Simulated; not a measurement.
## SrTiO3, alloy series

Start from SrTiO3 in the cubic perovskite structure (space group Pm-3m, No. 221; a = 3.9070 Å).

The other end (x = 1) is CaTiO$_{3}$ in the cubic perovskite structure (space group Pm-3m, No. 221; a model cell): 11.43 Å³/atom, gap 2.33 eV.

Ca replaces a fraction x of Sr; each row is one arrangement (x, atoms in the cell, starting space group or random), fully relaxed.

The values are results of DFT with r2SCAN, PAW potentials and a 500 eV plane-wave cutoff, without spin-orbit coupling, not measurements.

Notes on the quantities. gap character: in this cell's own zone, which can be folded.

```tsv
case	gap character	mixing energy	shortest interatomic distance
base	–	–	1.953 Å
x(Ca) = 0.5, 10 atoms, Fm-3m	…	+3 meV/atom	…
x(Ca) = 0.5, 10 atoms, P4/mmm (arrangement B)	indirect, Z → Γ	+2 meV/atom	1.939 Å
x(Ca) = 0.5, 10 atoms, P4/mmm (arrangement A)	indirect, M → Γ	0 meV/atom	1.913 Å
```

Q: Fill in the withheld entries from the trend.

A: 
- x(Ca) = 0.5, 10 atoms, Fm-3m, gap character: direct at Γ
- x(Ca) = 0.5, 10 atoms, Fm-3m, shortest interatomic distance: 1.940 Å

Each cell is one ordered arrangement of few atoms, which overstates ordering effects compared with a random alloy. Whether these cells are dynamically stable was not tested. The final runs are not spin-polarised. Many cubic perovskites are stable only at high temperature; tilts and polar distortions were not tested. Labels are those of the standard path for the cell's own space group.
